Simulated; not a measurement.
A computed series for Bi: pressure series

Take Bi in the A7 type structure (space group R-3m, No. 166; a = 4.521 Å, c = 12.028 Å (hexagonal axes); layered) as the base.

Cell and atoms are relaxed at each pressure.

The values are results of Kohn–Sham DFT with the r2SCAN+rVV10 functional, run with PAW and 500 eV plane waves, no SOC, not measurements.

Notes on the quantities. enthalpy: H = E + PV relative to the base's energy.

| change | lattice parameter a | enthalpy |
|---|---|---|
| base | 4.521 Å | – |
| pressure −2 GPa | 4.550 Å | -0.46 eV/atom |
| pressure −1 GPa | 4.540 Å | -0.23 eV/atom |
| pressure 0.9 GPa | 4.503 Å | +0.20 eV/atom |
| pressure 2.1 GPa | 4.480 Å | +0.45 eV/atom |
| pressure 4.5 GPa | 4.439 Å | +0.94 eV/atom |
| pressure 9 GPa | 4.372 Å | +1.82 eV/atom |
| pressure 15 GPa | 4.303 Å | +2.91 eV/atom |
| pressure 22.5 GPa | 4.160 Å | +4.19 eV/atom |
| pressure 30 GPa | 3.213 Å | +5.17 eV/atom |

At 22.5 GPa the atomic layers along c have become evenly spaced, so the pairing of layers that marks the A7 structure is gone. At 30 GPa the axis ratio c/a lies over 15 % from the base's, so the cell there is far from its starting form. Load acts through the strain it causes; cell and atoms are relaxed under it. Whether these cells are dynamically stable was not tested. No other phases were tried under pressure. Along this pressure series the structure jumps between pressure 22.5 GPa and pressure 30 GPa; cells beyond that are another form of it.
